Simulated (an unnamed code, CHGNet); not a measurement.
## Equilibrium lattice constant a of antifluorite Rb2S at several levels of theory

No measured value is used here.

| level (code) | value (Å) |
|---|---|
| CHGNet 0.3.0 | 7.818 |
| LDA (unnamed code) | 7.523 |
| PBE (unnamed code) | 7.833 |
| PBE-D4 (unnamed code) | 7.767 |
| PBE0 (unnamed code) | (withheld) |

Problem. Complete the blanks.

Solution. 
- PBE0 (unnamed code), value (Å): 7.777

Cutoffs and k meshes differ between the levels. The unnamed code's density-functional and Hartree–Fock values are scalar-relativistic unless marked +SOC, with PAW data made under PBE.

Machine-learned potentials (CHGNet 0.3.0) are trained on DFT data: a solid inside that data is no test of them.
